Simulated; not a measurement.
CH3 on the 1x1 (0001) surface of hcp Ti, one in a 2x2 cell: adsorption energies (eV for each) against CH4(g) − ½ H2(g) (plane waves, PAW). Structures relaxed with PBE; the other functionals are single points on them, with slab and gas at the same level. No dispersion, zero-point or thermal terms. Rows are starts at which the adsorbate stayed; left out, since it moved away, changed or didn't bind there, or the run didn't converge: bridge Ti-Ti (span 2.9 Å). Top Ti is left out too, since it was run with spin and ended with moments on the Ti atoms, while the hollows were run without spin.

Set-up: 20 atoms, 6.8 Å thick at the start under the adsorbate (thin: gaps and levels are the slab's own); mesh 6x6x1; 0.1 eV smearing; dipole correction on; 8 atoms held, the rest relaxed; each run with such symmetry as its start has; no spin polarisation in the runs with CH3 at the hollows, no spin-orbit, no U, no dispersion correction.

```csv
site,PBE,RPBE,r2SCAN
hollow Ti-Ti-Ti,-0.28,-0.05,___
hollow Ti-Ti-Ti over Ti at depth 2.2 Å,-0.27,-0.05,___
```

What belongs in the gaps?


- hollow Ti-Ti-Ti, r2SCAN: -0.56
- hollow Ti-Ti-Ti over Ti at depth 2.2 Å, r2SCAN: -0.49

At both hollows r2SCAN binds CH3 more strongly than PBE, and RPBE more weakly. With PBE and RPBE the two hollows lie within 0.02 eV of each other.

The program is a first-principles code.
